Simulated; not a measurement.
The reference is Na in the bcc (W type) structure (space group Im-3m, No. 229; a = 4.1968 Å).

(Cell as relaxed with PBE.)

Levels (PAW, earlier PAW set): PBE (420 eV, no SOC); r2SCAN (500 eV, no SOC).

Each level relaxes its own structure.

| base | PBE | r2SCAN |
|---|---|---|
| volume per atom | 36.96 Å³ | 37.64 Å³ |
| lattice parameter a | 7.931 bohr | 7.979 bohr |
| band gap | zero | zero |

Modification: K replaces 66.7 % of the Na, ordered in a cell of 3 atoms (starting symmetry I4/mmm) and fully relaxed.

```csv
quantity,PBE,r2SCAN
mixing energy (to 0.01 eV only: unlike meshes or grids),+0.01 eV/atom,___
shortest interatomic distance,7.815 bohr,___
deviation of the volume from the linear (Vegard-type) interpolation,-1.5 %,___
```

What does r2SCAN give?


- mixing energy (to 0.01 eV only: unlike meshes or grids), r2SCAN: +0.02 eV/atom
- shortest interatomic distance, r2SCAN: 7.907 bohr
- deviation of the volume from the linear (Vegard-type) interpolation, r2SCAN: -1.5 %

PBE's shortest interatomic distance lies 0.092 bohr below r2SCAN's (1.2 %); the two agree on the deviation of the volume from the linear. Neither level is exact; r2SCAN is the comparison here, not a measurement.

Each cell is one ordered arrangement of few atoms, which overstates ordering effects compared with a random alloy. Whether these cells are dynamically stable was not tested.
